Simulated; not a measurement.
Cell and atoms of amorphous Si₃₀N₄₀Ru: The frame is taken from the quench, at a set temperature of 300 K (mean kinetic temperature of the stretch 311 K), run with the CHGNet potential and a short-range wall. N atoms were pushed apart under 1.9 Å during the dynamics, to hinder bonds among them. The volume is set by the preparation, not predicted. It is a model cell: composition and starting density were chosen by hand, and all elements were melted together. The stretch lasted under a few ps.

```yaml
crystal:
  lattice:
    - [9.28576, 0.00000, 0.00000]
    - [0.00000, 9.28576, 0.00000]
    - [0.00000, 0.00000, 9.28576]
  atoms:
    - { symbol: Si, position: [0.39775, 0.74609, 0.43827] }
    - { symbol: Si, position: [0.40904, 0.41327, 0.46977] }
    - { symbol: Si, position: [0.97687, 0.56271, 0.37450] }
    - { symbol: Si, position: [0.25483, 0.85830, 0.18350] }
    - { symbol: Si, position: [0.55329, 0.93517, 0.21512] }
    - { symbol: Si, position: [0.07144, 0.31376, 0.00089] }
    - { symbol: Si, position: [0.01892, 0.04872, 0.67832] }
    - { symbol: Si, position: [0.00503, 0.62603, 0.07253] }
    - { symbol: Si, position: [0.90850, 0.27110, 0.52148] }
    - { symbol: Si, position: [0.55913, 0.73172, 0.96282] }
    - { symbol: Si, position: [0.25623, 0.60931, 0.94975] }
    - { symbol: Si, position: [0.83981, 0.87475, 0.90549] }
    - { symbol: Si, position: [0.31836, 0.75068, 0.69583] }
    - { symbol: Si, position: [0.78275, 0.51221, 0.91416] }
    - { symbol: Si, position: [0.68509, 0.32870, 0.36348] }
    - { symbol: Si, position: [0.78148, 0.00578, 0.47012] }
    - { symbol: Si, position: [0.35984, 0.10003, 0.00234] }
    - { symbol: Si, position: [0.81317, 0.25325, 0.82597] }
    - { symbol: Si, position: [0.80184, 0.82266, 0.19080] }
    - { symbol: Si, position: [0.73648, 0.50564, 0.59737] }
    - { symbol: Si, position: [0.26555, 0.54172, 0.22277] }
    - { symbol: Si, position: [0.23308, 0.22160, 0.53257] }
    - { symbol: Si, position: [0.00259, 0.72497, 0.68861] }
    - { symbol: Si, position: [0.53151, 0.42103, 0.05669] }
    - { symbol: Si, position: [0.14557, 0.28879, 0.29802] }
    - { symbol: Si, position: [0.65380, 0.79803, 0.64605] }
    - { symbol: Si, position: [0.60690, 0.02984, 0.77634] }
    - { symbol: Si, position: [0.05929, 0.02085, 0.13740] }
    - { symbol: Si, position: [0.30861, 0.20986, 0.76406] }
    - { symbol: Si, position: [0.09245, 0.86003, 0.45089] }
    - { symbol: N, position: [0.88675, 0.67210, 0.92575] }
    - { symbol: N, position: [0.07050, 0.23960, 0.45336] }
    - { symbol: N, position: [0.09458, 0.49446, 0.97644] }
    - { symbol: N, position: [0.22704, 0.97914, 0.04401] }
    - { symbol: N, position: [0.03538, 0.68841, 0.49267] }
    - { symbol: N, position: [0.79113, 0.68382, 0.62643] }
    - { symbol: N, position: [0.39000, 0.74795, 0.88160] }
    - { symbol: N, position: [0.20386, 0.09112, 0.66967] }
    - { symbol: N, position: [0.92410, 0.20623, 0.69391] }
    - { symbol: N, position: [0.31819, 0.26624, 0.36623] }
    - { symbol: N, position: [0.36212, 0.48596, 0.07865] }
    - { symbol: N, position: [0.61827, 0.55671, 0.97272] }
    - { symbol: N, position: [0.10353, 0.47028, 0.27452] }
    - { symbol: N, position: [0.24085, 0.24092, 0.93341] }
    - { symbol: N, position: [0.63283, 0.80877, 0.11401] }
    - { symbol: N, position: [0.26075, 0.83957, 0.53579] }
    - { symbol: N, position: [0.59556, 0.42595, 0.49289] }
    - { symbol: N, position: [0.90715, 0.92767, 0.07734] }
    - { symbol: N, position: [0.62555, 0.35389, 0.20205] }
    - { symbol: N, position: [0.48480, 0.72417, 0.60506] }
    - { symbol: N, position: [0.50144, 0.08789, 0.13762] }
    - { symbol: N, position: [0.74465, 0.42264, 0.75897] }
    - { symbol: N, position: [0.78258, 0.18399, 0.42793] }
    - { symbol: N, position: [0.97010, 0.89651, 0.77276] }
    - { symbol: N, position: [0.32565, 0.35359, 0.63751] }
    - { symbol: N, position: [0.71319, 0.91898, 0.32524] }
    - { symbol: N, position: [0.90490, 0.65703, 0.22953] }
    - { symbol: N, position: [0.41114, 0.84481, 0.28171] }
    - { symbol: N, position: [0.34879, 0.56862, 0.38736] }
    - { symbol: N, position: [0.85799, 0.44475, 0.45980] }
    - { symbol: N, position: [0.44691, 0.11021, 0.82841] }
    - { symbol: N, position: [0.11842, 0.92481, 0.28425] }
    - { symbol: N, position: [0.75034, 0.08904, 0.88333] }
    - { symbol: N, position: [0.85926, 0.34531, 0.97854] }
    - { symbol: N, position: [0.64137, 0.98043, 0.59458] }
    - { symbol: N, position: [0.07484, 0.20409, 0.15748] }
    - { symbol: N, position: [0.17405, 0.64993, 0.75994] }
    - { symbol: N, position: [0.65825, 0.84932, 0.83394] }
    - { symbol: N, position: [0.95216, 0.96709, 0.51514] }
    - { symbol: N, position: [0.19251, 0.69794, 0.11602] }
    - { symbol: Ru, position: [0.66909, 0.20321, 0.05167] }
```

Method: PBE, scalar-relativistic without spin-orbit coupling (plane waves to 420 eV, PAW). Sampling: the zone centre alone; Fermi-Dirac width 0.01 eV; collinear spin, started from moments on atoms; no Hubbard U, moments started parallel, and no other order was tried (at the end a net moment of 0.0 μB). One k-point is coarse where levels lie close to the Fermi energy, as here: forces can move by some tenths of an eV/Å on a denser mesh.

Task: What static pressure (without the ions' kinetic part) does the frame have on this sampling and cutoff?

Result: 54.0 kbar

Task: Which atoms bear the largest forces, and how large is the r.m.s. force component?

Result: N51 (3.02 eV/Å along [-0.67, 0.07, -0.74]), N45 (2.85 eV/Å along [0.09, -0.56, -0.82]), N64 (2.76 eV/Å along [0.72, -0.19, 0.67]), Si24 (2.73 eV/Å along [0.40, -0.82, 0.42]), Ru71 (2.67 eV/Å along [0.08, 0.98, 0.20]), N52 (2.26 eV/Å along [0.13, -0.33, -0.94]), N68 (2.19 eV/Å along [-0.48, -0.87, 0.09]), Si16 (2.15 eV/Å along [-0.91, 0.25, -0.33]). The r.m.s. component is 0.92 eV/Å.
